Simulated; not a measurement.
AlB2-type AlB₂, treated with PBEsol (PAW).

Run with plane-wave cutoff 520 eV, 24×24×18 k mesh (along the axes of the cell as run), Fermi–Dirac smearing 0.05 eV, scalar-relativistic PAW data made under PBE.

Shape and atoms are relaxed at each volume.

Pressure at four volumes; x = ln(V/8.469 Å³). One pressure is withheld.

| V (Å³/atom) | x | P (GPa) |
|---|---|---|
| 8.131 | -0.0407 | 8.14 |
| 8.469 | 0.0000 | 0.00 |
| 8.639 | 0.0199 | -3.52 |
| 8.808 | 0.0392 | ? |

Question: Pass a parabola P(x) through the three rows shown, estimate the bulk modulus and its pressure derivative near zero pressure, and predict the withheld pressure.

Answer: Slopes between the rows: (0.00 − (8.14))/(0.0000 − (-0.0407)) = -200.00 and (-3.52 − (0.00))/(0.0199 − (0.0000)) = -176.88 GPa. Their difference over the span 0.0606 is c = 23.12/0.0606 = 381.5 GPa, so P(x) = 8.14 + (-200.00)(x − (-0.0407)) + 381.5 (x − (-0.0407))(x − (0.0000)). At the middle row B = −dP/dx = −[-200.00 + 381.5 × 0.0407] = 184.5 GPa, and B′ = dB/dP = 2c/B = 4.1. At x = 0.0392 the parabola gives -6.65 GPa; the run gives -6.70 GPa. The Birch–Murnaghan fit to the energies at all volumes has B0 = 184 GPa and B′ = 3.9.

Measured, for comparison: bulk modulus 170 ± 1 GPa (300 K, no zero-point or thermal correction, Al-deficient sample, Al0.89B2; as tabulated in Loa et al. (2002), arXiv:cond-mat/0206051). Computed (rounded) less measured: bulk modulus +8 %. A static lattice is as a rule a little smaller and stiffer than an uncorrected measurement, which can account for part of this.

Note: the bulk modulus comes from volumes at which shape and atoms were relaxed.
